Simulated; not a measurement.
Starting structure for H on the 1x1 (0001) surface of hcp Ru, one in a 3x3 cell, started at the site 'bridge Ru-Ru (span 2.7 Å)'.

```
CELL_PARAMETERS angstrom
      8.16420     0.00000     0.00000
     -4.08210     7.07041     0.00000
      0.00000     0.00000    25.50000
ATOMIC_POSITIONS crystal
  Ru 0.22222 0.11111 0.37633
  Ru 0.22222 0.44444 0.37633
  Ru 0.22222 0.77778 0.37633
  Ru 0.55556 0.11111 0.37633
  Ru 0.55556 0.44444 0.37633
  Ru 0.55556 0.77778 0.37633
  Ru 0.88889 0.11111 0.37633
  Ru 0.88889 0.44444 0.37633
  Ru 0.88889 0.77778 0.37633
  Ru 0.11111 0.22222 0.45766
  Ru 0.11111 0.55556 0.45766
  Ru 0.11111 0.88889 0.45766
  Ru 0.44444 0.22222 0.45766
  Ru 0.44444 0.55556 0.45766
  Ru 0.44444 0.88889 0.45766
  Ru 0.77778 0.22222 0.45766
  Ru 0.77778 0.55556 0.45766
  Ru 0.77778 0.88889 0.45766
  Ru 0.22222 0.11111 0.54234
  Ru 0.22222 0.44444 0.54234
  Ru 0.22222 0.77778 0.54234
  Ru 0.55556 0.11111 0.54234
  Ru 0.55556 0.44444 0.54234
  Ru 0.55556 0.77778 0.54234
  Ru 0.88889 0.11111 0.54234
  Ru 0.88889 0.44444 0.54234
  Ru 0.88889 0.77778 0.54234
  Ru 0.11111 0.22222 0.62367
  Ru 0.11111 0.55556 0.62367
  Ru 0.11111 0.88889 0.62367
  Ru 0.44444 0.22222 0.62367
  Ru 0.44444 0.55556 0.62367
  Ru 0.44444 0.88889 0.62367
  Ru 0.77778 0.22222 0.62367
  Ru 0.77778 0.55556 0.62367
  Ru 0.77778 0.88889 0.62367
  H  0.11111 0.05556 0.67073
```

These are PBE (plane waves to 420 eV, PAW) values and carry that method's errors.

Set-up: 37 atoms, 6.3 Å thick at the start under the adsorbate (thin: gaps and levels are the slab's own); mesh 4x4x1; 0.1 eV smearing; dipole correction on; 18 atoms held, the rest relaxed; symmetry of the start imposed; no spin, no spin-orbit, no U, no dispersion correction. Held atoms (counted from 1): 1, 2, 3, 4, 5, 6, 7, 8, 9, 10, 11, 12, 13, 14, 15, 16, 17, 18.

Question: Which atoms move most when this structure relaxes, how far, and what energy is gained?

Answer: the energy falls by 0.16 eV. At the end it is bonded to 3 Ru. In PBE it is, or lies within 0.03 eV of, the lowest of the starts that converged. Moves over a fifth of the largest (Å, atoms counted from 1):

| atom | Δx | Δy | Δz |
|---|---|---|---|
| H37 | -0.68 | -0.39 | -0.13 |

Path of the relaxation:

```tsv
step	E − E_final (eV)	largest force component (eV/Å)
1	0.160	0.316
2	0.141	0.092
3	0.125	0.115
4	0.090	0.184
6	0.010	0.244
7	0.002	0.118
8	0.000	0.006
9	0.000	0.006
```
